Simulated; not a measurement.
```xyz
10
Lattice="-3.0145 3.0145 4.3741 3.0145 -3.0145 4.3741 3.0145 3.0145 -4.3741" Properties=species:S:1:pos:R:3 pbc="T T T"
Sr     0.0000     3.0145     2.1870
Sr     3.0145     0.0000     2.1870
Zr     0.0000     0.0000     0.0000
Zr     0.0000     0.0000     4.3741
O      4.2601     1.2456     0.0000
O     -1.2456     1.7689     4.3741
O      1.7689     1.2456     4.3741
O      1.2456     1.7689     0.0000
O      0.0000     0.0000     2.1870
O      0.0000     0.0000     6.5611
```

No spin polarisation.

The values are results of PBEsol (PAW; 420 eV plane waves; scalar-relativistic without spin-orbit coupling), not measurements. k-mesh 8×8×8 (Γ-centred); smearing 0.05 eV (Fermi–Dirac).

Predict the pressure and width of the top valence band.

The pressure (mean of the normal stresses, compression positive) is -16.99 GPa and the width of the top valence band is 0.41 eV.

The levels and masses belong to the bands next to the band gap. The cells carry an imposed strain or load. Whether these cells are dynamically stable was not tested. The cell was made from SrZrO$_{3}$ (space group I4/mcm, No. 140; a cell from a computed database, its experimental status unchecked) by this change: isotropic strain +5.10 %.
